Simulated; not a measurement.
Base system: BaF$_{2}$ in the fluorite structure (space group Fm-3m, No. 225; a = 6.2464 Å). Axes: x, y, z lie along the cube axes.

Method: PBE/PAW, no spin-orbit coupling.

Before the change:

The band gap comes out as 6.73 eV and the smallest direct gap is 6.81 eV.

Now apply this change: a free-standing slab of 2 layers (6 atoms, 3 a layer) is cut normal to [111], with 15 Å of vacuum and the in-plane cell held at bulk.

Question: Predict the new band gap, smallest direct gap, change of the spacing d12 from its bulk value of 0.902 Å and gap character.

Answer: The band gap falls by 0.66 eV (6.73 eV → 6.07 eV); the smallest direct gap drops by 0.66 eV to 6.15 eV; the change of the spacing d12 from its bulk value of 0.902 Å amounts to -9.7 %; the gap character is indirect, K–Γ (58 % along) → Γ.

Stability against distortions was not tested. Labels are those of the standard path for the cell's own space group.
